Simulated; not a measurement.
The parent structure is SiSe$_{2}$ (space group Ibam, No. 72; made of chains).

```xyz
6
Lattice="-3.1204 4.9993 2.9389 3.1204 -4.9993 2.9389 3.1204 4.9993 -2.9389" Properties=species:S:1:pos:R:3 pbc="T T T"
Se     1.8540     3.7934     2.9389
Se     1.2664    -1.2058     2.9389
Se     1.8540     6.2051     0.0000
Se     1.2664     1.2058     0.0000
Si     0.0000     0.0000     4.4083
Si     0.0000     0.0000     1.4694
```

Cartesian axes are those of the cell as printed.

Level of theory: r2SCAN, scalar-relativistic without spin-orbit coupling.

Strains are applied to the cell and any free atomic positions relax; under biaxial strain the out-of-plane vector relaxes too.

One change was made to it. Results:

The pressure (mean of the normal stresses, compression positive) goes from zero to -0.37 GPa; the energy increases by 1.1 meV/atom.

Q: What was done to the base?
A) biaxial strain −4.58 %, plane normal [001], relaxed out of plane
B) biaxial strain −1.25 %, plane normal [001], relaxed out of plane
C) strain tensor (xx, yy, zz, yz, xz, xy) = (+1.14, +0.56, +1.01, +0.93, +0.23, +0.10) %

A: C, strain tensor (xx, yy, zz, yz, xz, xy) = (+1.14, +0.56, +1.01, +0.93, +0.23, +0.10) %. For comparison, the pressure in the other runs: biaxial strain −4.58 %, plane normal [001], relaxed out of plane gives 0.6 GPa; biaxial strain −1.25 %, plane normal [001], relaxed out of plane gives 0.12 GPa.

A biaxial case was relaxed in a doubled cell and then solved in the primitive one. No phonon test of stability was made. The final runs are not spin-polarised. No dispersion term is included, though the crystal is made of layers, chains or molecules, so its spacings can come out too wide.
